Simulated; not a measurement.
**Several settings tested on 1T MoS2 (R-3m, 3 atoms in the cell)**

This is the undistorted, metallic 1T form, with Mo in octahedra of S, not the stable semiconducting 2H form, whose Mo sits in trigonal prisms. Undistorted 1T is unstable towards a larger cell with Mo–Mo bonds (1T′), which neither zone-centre phonons nor relaxations in this 3-atom cell can show. As a metal it needs a dense k-mesh.

```
CELL_PARAMETERS angstrom
      1.60286     0.92541     6.35696
     -1.60286     0.92541     6.35696
      0.00000    -1.85083     6.35696
ATOMIC_POSITIONS crystal
  Mo 0.00000 0.00000 0.00000
  S  0.24885 0.24885 0.24885
  S  0.75115 0.75115 0.75115
```

Base method: LDA (PW92), default PAW files made with PBE (plane waves).

Base settings: basis.ecutwfc = 420 eV; kpoints.mp_grid.grid = 12 12 12; hamiltonian.xc = lda; hamiltonian.pseudopotentials = {kind: paw} (the program's default PAW files); scf.occupations.method = fermi_dirac; scf.occupations.width = 0.1 eV.

Core times come from one kind of shared machine, to one figure; runs under 30 s give none.

**Zone-centre phonons against the cutoff**

In this ladder: phonons.method = dfpt.

The mesh stays at the base's, so the ladder's end is converged at best in this setting alone.

Frequencies are those of the unrelaxed cell, without the LO-TO term of polar crystals.

Only quantities that move along the ladder and can be compared are tabulated.

| basis.ecutwfc | highest zone-centre frequency (cm⁻¹) | lowest optical frequency (cm⁻¹) | core time / last (rough) |
|---|---|---|---|
| 210 eV | 341.4 | 165.7 | 0.2 |
| 295 eV | 365.4 | 194.2 | 0.4 |
| 420 eV | 363.3 | 192.0 | 0.7 |
| 505 eV | 363.3 | 192.0 | 1 |

Coarsest basis.ecutwfc that holds the highest zone-centre frequency within 10 cm⁻¹ of the last step, with all finer ones: 295 eV, at about 0.4 of the last step's time; the step before is off by 22 cm⁻¹.

Coarsest basis.ecutwfc that holds the lowest optical frequency within 1 cm⁻¹ of the last step, with all finer ones: 420 eV; the step before is off by 2.2 cm⁻¹.

**Zone-centre phonons against the mesh**

In this ladder: phonons.method = dfpt.

Frequencies are those of the unrelaxed cell, without the LO-TO term of polar crystals.

Only quantities that move along the ladder and can be compared are tabulated.

| kpoints.mp_grid.grid | highest zone-centre frequency (cm⁻¹) | lowest optical frequency (cm⁻¹) | core time / last (rough) |
|---|---|---|---|
| 3 3 3 | 439.0 | 257.4 | – |
| 5 5 5 | 330.6 | 139.6 | 0.1 |
| 7 7 7 | 371.7 | 217.0 | 0.3 |
| 11 11 11 | 365.6 | 195.4 | 1 |

Coarsest kpoints.mp_grid.grid that holds the lowest optical frequency within 10 cm⁻¹: not settled: the last two steps still differ by 22 cm⁻¹, over half the tolerance, so the ladder does not show it.

Coarsest kpoints.mp_grid.grid that holds the highest zone-centre frequency within 10 cm⁻¹: not settled: the last two steps still differ by 6.1 cm⁻¹, over half the tolerance, so the ladder does not show it.

**The force threshold of a relaxation**

On MoS₂ (R3m, 3 atoms in the cell): one atom moved by 0.15 angstrom.

In this ladder: relax = atoms.

The mesh stays at the base's, so the ladder's end is converged at best in this setting alone.

Only quantities that move along the ladder and can be compared are tabulated.

| relax.f_tol | largest force left (eV/Å) | relaxation steps | core time / last (rough) |
|---|---|---|---|
| 0.2 eV/Å | 0.0126 | 4 | 0.6 |
| 0.05 eV/Å | 0.0145 | 4 | 0.8 |
| 0.02 eV/Å | 0.0149 | 4 | 0.8 |
| 0.005 eV/Å | 0.0005 | 5 | 1.0 |
| 0.001 eV/Å | 0.0004 | 6 | 1 |

Coarsest relax.f_tol that holds the largest force left within 0.005 eV/Å of the last step, with all finer ones: 0.005 eV/Å; the step before is off by 0.015 eV/Å.

On the base run: the starting cell comes from a database of computed structures (which also holds hypothetical and non-ambient phases and stackings), without a prior relaxation at this level. Its lattice was rescaled by up to half a per cent. Spin polarisation is off. In the base run, with a pressure of about -10 GPa the cell is away from its equilibrium volume at this level.

Keys are those of the program.
